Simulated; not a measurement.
The parent structure is Mg3Sb2 (space group P-3m1, No. 164; a = 4.551 Å, c = 7.181 Å). Axes: x lies along a and z along c of the hexagonal cell.

Calculations: PBEsol, scalar-relativistic without spin-orbit coupling.

For the base:

The valence-band top at Γ is 0.00, -0.43, -0.43 eV.

Now apply this change: strain tensor (xx, yy, zz, yz, xz, xy) = (+0.34, −1.50, −0.47, +0.36, +1.32, −0.88) %; the atoms relax in the strained cell.

Question: How does this affect the energy relative to the base?

Answer: The energy increases by 2.9 meV/atom.

Question: Predict the new valence-band top at Γ.

Answer: The valence-band top at Γ (three highest levels, from the VBM) changes from 0.00, -0.43, -0.43 eV to 0.00, -0.37, -0.51 eV.

Spin-orbit coupling, missing from the scalar runs, can matter with Sb. The levels and masses belong to the bands next to the band gap. Whether these cells are dynamically stable was not tested.
